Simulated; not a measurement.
The reference is an 18-atom supercell of NbSi₂ (space group P6_222, No. 180; a = 4.810 Å, c = 6.618 Å) at its relaxed geometry.

Level of theory: PBE (PAW; 420 eV plane waves; spin-orbit coupling left out), earlier PAW set.

Base values:

| Quantity | Value |
|---|---|
| Mean distance from the defect site to its nearest host atoms | 2.62 Å |
| Pressure | 0.0 GPa |

The change: a neutral V on a Nb site, atoms relaxed at fixed cell, starting from a slightly rattled geometry.

**Question.** What happens to the mean distance from the defect site to its nearest host atoms and pressure?

**Answer.** The mean distance from the defect site to its nearest host atoms falls by 0.05 Å to 2.57 Å; the pressure goes from zero to -3.4 GPa.

The cell is small, so the values are those of an ordered compound at a high defect concentration; dilute-limit values will differ. Seeded moments were not kept for V on a Nb site. Spin-polarised in the final run: V on a Nb site; the other runs are not. The defect cell is spin-polarised and ends with 0.0 μB.
